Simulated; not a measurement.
Take Co2P (space group Pnma, No. 62; a = 5.415 Å, b = 3.470 Å, c = 6.527 Å; non-magnetic) as the base.

Method: PBEsol (PAW, no spin-orbit coupling).

Before the change:

```
Item                             Value
-----------------------------  -------
Band gap                          zero
Shortest interatomic distance  2.125 Å
```

The change: a hydrostatic pressure of 0.3 GPa.

**Question.** What happens to the band gap and shortest interatomic distance?

**Answer.** The band gap stays zero; the shortest interatomic distance is nearly the same (2.125 Å against 2.124 Å).

Load acts through the strain it causes; cell and atoms are relaxed under it. Whether these cells are dynamically stable was not tested. Seeded moments were not kept for the base. The final runs are not spin-polarised.
